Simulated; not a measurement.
Take WSe2 in the 2H-MoS2 type structure (space group P6_3/mmc, No. 194; a = 3.231 Å, c = 12.411 Å; layered, stacked along the Cartesian z axis) as the base.

All numbers come from PBEsol-D3(BJ) (PAW, no spin-orbit coupling).

Free-standing slabs (3 atom(s) a layer) normal to the stacking axis with 15 Å of vacuum; in-plane cell relaxed.

One change was made to it. Results:

The shortest interatomic distance increases by 0.004 Å to 2.515 Å; the in-plane lattice parameter a goes up by 0.0098 Å, from 3.231 Å to 3.240 Å; the excess energy per area of both faces (slab less bulk energy over the cell's area: twice a surface energy) comes out as 0.96 J/m²; the gap character amounts to indirect, K → K–Γ (47 % along); the band gap increases by 0.97 eV, from 0.67 eV to 1.64 eV.

Task: Which of these changes matches the shifts?
A) 2 layers
B) 1 layer
C) 3 layers

Result: B, 1 layer. For comparison, the band gap in the other runs: 2 layers gives 1.10 eV; 3 layers gives 0.90 eV.

Slab and bulk use the same in-plane k-mesh (12 × 12). With W present, leaving out spin-orbit coupling can change the band edges. Stability against distortions was not tested. Labels are those of the standard path for the cell's own space group.
